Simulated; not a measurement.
Worked example: self-consistent single point of CsGeI₃ (Cm, 5 atoms in the cell) in the unnamed code.

Level of theory: PBE0, default PAW files made with PBE (plane waves; the unnamed code).

```
CsGeI3
1.0
    4.24705    -4.42216     0.00000
    4.24705     4.42216     0.00000
   -0.21039     0.00000     5.86389
Cs Ge I
1 1 3
Cartesian
  0.63145   0.00000   2.44078
  5.15733   0.00000   5.18092
  4.75750   0.00000   2.39241
  2.74959   2.43086   5.28993
  2.74959  -2.43086   5.28993
```

Reference input (self-consistent single point, DFT, PBE0, plane waves, default PAW files made with PBE): basis.ecutwfc = 420 eV; kpoints.mp_grid.grid = 3 3 3; hamiltonian.xc = pbe0; hamiltonian.pseudopotentials = {kind: paw} (the program's default PAW files); scf.occupations.method = gaussian; scf.occupations.width = 0.05 eV. This run's input differs from it in these lines:

Unnamed-code input:
```diff
@@ -13,3 +13,3 @@
 basis:
-  ecutwfc: 420.0
+  ecutwfc: 335.0
 kpoints:
```

The program printed (abridged):

```
   [... inner SCF lines left out ...]
SCF 1 stopped early in 2 iterations: F = -32508.730953 eV  dr2 = 4.48e-4
Functional: x = 0.75 pbe(κ = 0.804, μ = 0.2195149727645171) + 0.25 exact, c = pbe(β = 0.06672455060314922)
Exchange kernel: α = 0.2500, full range, Wigner–Seitz truncation, v(0) = 11249.2129 eV·Å³, q-mesh 3×3×3, nearest image of the exchange supercell L = 17.60 Å, …
SCF 2 stopped early in 6 iterations: F = -32524.987783 eV  dr2 = 6.31e-6
hybrid outer 1: dexx = +1.734e-2 eV, tail = 8.75e-5 eV
   [... lines left out ...]
hybrid outer 2: dexx = +3.247e-6 eV, tail = 8.14e-8 eV, Δε = 3.17e-3 eV (about 1.38e-4 eV left of the loop's levels), ΔF = 8.52e-3 eV/Å (tail 1.59e-3)
Exchange kernel: α = 0.2500, full range, Wigner–Seitz truncation, v(0) = 11249.2129 eV·Å³, q-mesh 3×3×3, nearest image of the exchange supercell L = 17.60 Å, …
SCF 4 converged in 2 iterations: F = -32524.987755 eV  dr2 = 1.14e-9
hybrid outer 3: dexx = +1.713e-9 eV, tail = 2.57e-9 eV, Δε = 8.37e-5 eV (about 2.99e-5 eV left of the loop's levels), ΔF = 2.06e-4 eV/Å (tail 2.71e-4)
hybrid SCF converged: 3 outer / 14 inner (+2 warm-up), last move |dexx| = 1.71e-9 eV, tail = 2.57e-9 eV
Stability not checked (fock_operator)
Free energy (F): -32524.987755 eV
Frozen-core exchange: fock
Internal energy: -32524.987755 eV  (E = F + TS)
E sigma→0 (E₀):  -32524.987755 eV
Fermi energy:    5.322185 eV
--- Forces (eV/Å), atoms counted from 1 ---
  atom   1  Cs     0.03705255    -0.00000000    -0.01043280
  atom   2  Ge    -0.29574184    -0.00000000     0.03597346
  atom   3  I      0.14073061     0.00000000    -0.04307339
  atom   4  I      0.05893496    -0.21843073     0.00877599
  atom   5  I      0.05893496     0.21843073     0.00877599
--- Stress (GPa, compression-positive) ---
        0.284123      -0.000000       0.024725
       -0.000000       0.123708      -0.000000
        0.024725      -0.000000       0.305377
  P = ⅓ Tr σ = 0.2377 GPa (2.377 kbar)
  The stress holds the Pulay correction. Without it, at fixed plane waves, as pw.x and ABINIT print it: P = -0.1943 GPa
```

The run converged, with 16 iterations in all over 4 SCF loops. Against the reference run the free energy goes up by 8.0 meV/atom, the pressure hardly changes (0.23 to 0.24 GPa), the largest force hardly changes (0.294 to 0.298 eV/Å) and the gap on the mesh stays at 4.088 eV. That isn't the crystal's gap: the Γ-centred 3×3×3 mesh misses the zone corner (R of the cubic perovskite), where the band edges of this distorted perovskite lie, so the true PBE0 gap is much smaller.

The starting cell comes from a database of computed structures (which also holds hypothetical and non-ambient phases and stackings), without a prior relaxation at this level. Its lattice was rescaled by a random factor within 2.5 % of one. Spin-orbit coupling is off. The unnamed code's pressure includes its estimate of the finite-basis (Pulay) stress. The cutoff lies below the one recommended for these files.

Cost on one core of a shared machine: roughly 5 min.
